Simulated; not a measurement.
# (SiC)3/(GaN)11 zinc blende (110) superlattice on GaN (GaN held in this type, which need not be the stable form)

A (110) superlattice of 3 layers of SiC and 11 of GaN (both in the zinc blende type), in-plane lattice that of GaN; the cell holds Si3C3Ga11N11 (GaN held in this type, which need not be the stable form).

Level of theory: PBE (plane waves to 420 eV, PAW). Spin–orbit coupling is left out; PBE gaps are too small against experiment. Its k-point mesh 7×5×1, Fermi–Dirac width 0.01 eV.

The period comes out as 22.25 Å and the in-plane lattice vector is 3.216 Å. The strain of bulk SiC held on this lattice, in plane and along the normal is +3.85 %, then -0.88 %. The PBE gap of the superlattice over the mesh and listed points off it is 1.51 eV.

```xyz
28
Lattice="3.2163 0.0000 0.0000 0.0000 4.5485 0.0000 0.0000 0.0000 22.2490" Properties=species:S:1:pos:R:3 pbc="T T T"
Si     0.0000    -0.0978    -0.0103
C      1.6082     0.9610     0.0082
Si     1.6082     2.1275     1.5088
C      0.0000     3.2492     1.5088
Si     0.0000    -0.0978     3.0279
C      1.6082     0.9610     3.0094
Ga     1.6082     2.2407     4.5632
N      0.0000     3.4614     4.5467
Ga     0.0000     0.0438     6.1918
N      1.6082     1.1824     6.2224
Ga     1.6082     2.3201     7.8149
N      0.0000     3.4571     7.7996
Ga     0.0000     0.0468     9.4137
N      1.6082     1.1832     9.4214
Ga     1.6082     2.3204    11.0268
N      0.0000     3.4578    11.0232
Ga     0.0000     0.0462    12.6333
N      1.6082     1.1831    12.6333
Ga     1.6082     2.3204    14.2398
N      0.0000     3.4578    14.2434
Ga     0.0000     0.0468    15.8529
N      1.6082     1.1832    15.8452
Ga     1.6082     2.3201    17.4517
N      0.0000     3.4571    17.4670
Ga     0.0000     0.0438    19.0748
N      1.6082     1.1824    19.0442
Ga     1.6082     2.2407    20.7034
N      0.0000     3.4614    20.7199
```
